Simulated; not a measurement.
ZnInGaO4, element substitutions

Take an ordered model of ZnInGaO4 (space group R3m, No. 160) as the base; in the real crystal Ga and Zn share their sites at random.

```cif
data_GaInO4Zn
_chemical_formula_sum 'In1 Ga1 Zn1 O4'
_space_group_name_H-M_alt 'P 1'
_space_group_IT_number 1
_cell_length_a 8.91689
_cell_length_b 8.91689
_cell_length_c 8.91689
_cell_angle_alpha 21.694
_cell_angle_beta 21.694
_cell_angle_gamma 21.694
loop_
_space_group_symop_operation_xyz
  'x, y, z'
loop_
_atom_site_label
_atom_site_type_symbol
_atom_site_fract_x
_atom_site_fract_y
_atom_site_fract_z
_atom_site_occupancy
In1 In 0.99692 0.99692 0.99692 1
Ga1 Ga 0.21295 0.21295 0.21295 1
Zn1 Zn 0.78120 0.78120 0.78120 1
O1 O 0.13648 0.13648 0.13648 1
O2 O 0.87896 0.87896 0.87896 1
O3 O 0.28877 0.28877 0.28877 1
O4 O 0.70473 0.70473 0.70473 1
```

Each row replaces one element on all its sites; cell and atoms are relaxed.

Calculations: unnamed code, PBE, PAW, cutoff 420 eV, without spin-orbit coupling.

Only one of these keeps a band gap. Which?
A) Ga → Nb
B) Ga → B
C) In → Te

B, Ga → B. Computed: Ga → Nb: zero; Ga → B: 0.78 eV; In → Te: zero

No phonon test of stability was made. As relaxed here, NbZnInO4, ZnInBO4 and ZnGaTeO4 are hypothetical phases, not in the database extracts checked. No Hubbard U is applied, and correlation can decide whether such a compound is a metal. All final runs are without spin polarisation. An odd electron count without spin: ZnGaTeO4. All three relaxations started from the symmetric R3m structure and ended in R3m, so lower-symmetry distortions were not explored. ZnInBO4 changed shape markedly: boron ends with only two close oxygen neighbours, at 1.39 Å, so it has left the parent's coordination, and its gap belongs to this symmetric structure.
